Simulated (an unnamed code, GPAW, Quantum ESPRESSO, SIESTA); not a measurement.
Code comparison for K2Se (Fm-3m, 3 atoms in the cell)

Relaxation of cell and atoms.

```xyz
3
Lattice="0.0000 3.8360 3.8360 3.8360 0.0000 3.8360 3.8360 3.8360 0.0000" Properties=species:S:1:pos:R:3 pbc="T T T"
K      1.9180     1.9180     1.9180
K      5.7539     5.7539     5.7539
Se     0.0000     0.0000     0.0000
```

Shared settings, as the unnamed code writes them: kpoints.mp_grid.grid = 8 8 8; scf.occupations.method = fixed. Potentials and cutoffs stand in the table.

```csv
code,model,final volume (Å³/atom),gap on the mesh (eV),cutoff
SIESTA,"LDA PW92, numerical atomic orbitals DZP, PseudoDojo LDA standard norm-conserving potentials (rewritten from UPF to PSML)",34.71,1.884,grid 350 Ry
GPAW,"LDA (Perdew-Wang 92), GPAW PAW datasets LDA (gpaw-data 1.0.1)",34.45,2.084,550 eV
Quantum ESPRESSO,"LDA (PZ), GBRV 1.5 ultrasoft (LDA) pseudopotentials",33.83,2.112,40 Ry
unnamed code,"LDA (PW92), PAW files made with PBE",34.53,2.072,default
```

Gaps are read on the mesh.

The spread over the programs that give each value: final volume within 0.88 Å³/atom; gap on the mesh within 0.228 eV.

SIESTA uses small atom-centred bases, whose incompleteness enters pressures, forces and empty levels differently from a plane-wave cutoff. The same LDA comes in different parametrisations, which differ slightly. The programs treat the finite-basis stress differently while the cell relaxes: the unnamed code adds an estimate of it. Quantum ESPRESSO's last run, with the plane waves chosen anew for the final cell, still shows a pressure of -0.38 GPa, against -0.03 GPa or closer to zero in the others. Its smaller volume therefore carries a finite-basis error at 40 Ry and isn't purely an effect of the potentials or of the LDA parametrisation.

The starting cell comes from a database of computed structures (which also holds hypothetical and non-ambient phases and stackings), without a prior relaxation at this level.

Keys are those of the unnamed code.
